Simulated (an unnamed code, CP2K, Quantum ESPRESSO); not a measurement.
LaCO (C2/m, 6 atoms in the cell) computed with different codes at matched settings

Self-consistent single point.

```xyz
6
Lattice="3.5456 -2.0056 0.0000 3.5456 2.0056 0.0000 -0.6803 0.0000 7.3358" Properties=species:S:1:pos:R:3 pbc="T T T"
La     2.0449     0.0000     2.1454
La     4.3660     0.0000     5.1904
C     -0.3521     0.0000     6.7979
C      6.7629     0.0000     0.5379
O      4.3700     0.0000     2.7825
O      2.0409     0.0000     4.5533
```

Shared settings, as the unnamed code writes them: kpoints.mp_grid.grid = 7 7 4; scf.occupations.method = fermi_dirac; scf.occupations.width = 0.05 eV. Potentials and cutoffs stand in the table.

| code | model | pressure (GPa) | largest force (eV/Å) | gap on the mesh (eV) | cutoff |
|---|---|---|---|---|---|
| unnamed code | LDA (PW92), PAW files made with PBE | -6.77 | 0.515 | 2.916 | default |
| Quantum ESPRESSO | LDA (PZ), GBRV 1.5 ultrasoft (LDA) pseudopotentials | -6.20 | 0.360 | 2.943 | 40 Ry |
| CP2K | LDA (Pade form), GPW, DZVP-MOLOPT-SR-GTH basis, GTH-PADE potentials (GTH_POTENTIALS) | -5.71 | 0.422 | 2.968 | grid 500 Ry |

Size of the force on each atom (eV/Å): Sizes of forces hide their directions.

```
code                La1    La2     C3     C4     O5     O6
----------------  -----  -----  -----  -----  -----  -----
unnamed           0.301  0.301  0.515  0.515  0.062  0.062
Quantum ESPRESSO  0.265  0.265  0.360  0.360  0.054  0.054
CP2K              0.145  0.145  0.422  0.422  0.038  0.038
```

Gaps are read on the mesh.

The spread over the programs that give each value: pressure within 1.06 GPa; largest force within 0.155 eV/Å; gap on the mesh within 0.052 eV.

CP2K uses small atom-centred bases, whose incompleteness enters pressures, forces and empty levels differently from a plane-wave cutoff. The unnamed code's pressure is given at a fixed set of plane waves, as the other plane-wave codes print theirs; with its correction for the finite basis it is -6.50 GPa (the shift of 0.28 GPa shows how far the cutoff is from converged). The same LDA comes in different parametrisations, which differ slightly. In the force vectors, CP2K (by 0.140) lies more than 0.08 eV/Å from the median of the plane-wave programs.

The starting cell comes from a database of computed structures (which also holds hypothetical and non-ambient phases and stackings), without a prior relaxation at this level.

Keys are those of the unnamed code.
